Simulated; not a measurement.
The reference is Rb in the bcc (W type) structure (space group Im-3m, No. 229).

```xyz
1
Lattice="-2.7875 2.7875 2.7875 2.7875 -2.7875 2.7875 2.7875 2.7875 -2.7875" Properties=species:S:1:pos:R:3 pbc="T T T"
Rb     0.0000     0.0000     0.0000
```

The other end (x = 1) is Sr in the bcc (W type) structure (space group Im-3m, No. 229; a model cell): 51.05 Å³/atom, gap zero; this end may not be an ambient phase.

Method: PBEsol (PAW; 420 eV plane waves; no spin-orbit coupling).

Base values:

```
Quantity           Result
---------------  --------
Volume per atom  86.64 Å³
```

Perturbation: Sr replaces 75.0 % of the Rb, ordered in a cell of 4 atoms (starting symmetry P4/mmm) and fully relaxed.

Starting cell:

```
CELL_PARAMETERS angstrom
      0.00000    -4.93107     0.00000
      0.00000     0.00000    -4.93107
      9.86213     0.00000     0.00000
ATOMIC_POSITIONS crystal
  Sr 0.00000 0.00000 0.00000
  Rb 0.50000 0.50000 0.75000
  Sr 0.00000 0.00000 0.50000
  Sr 0.50000 0.50000 0.25000
```

Task: Predict the new volume per atom.

Result: The volume per atom falls by 28.38 Å³, from 86.64 Å³ to 58.26 Å³.

Task: Estimate the effect on the mixing energy.

Result: The mixing energy comes out as +0.07 eV/atom (to 0.01 eV only: unlike meshes or grids).

These are small ordered cells, not random alloys; other orderings at the same x differ. No phonon test of stability was made. All final runs are without spin polarisation. An odd electron count without spin: RbSr3. Under x(Sr) = 0.75, 4 atoms, P4/mmm the cell changed shape so far that it is another structure. This is not the structure that Sr has at room temperature and ambient pressure.
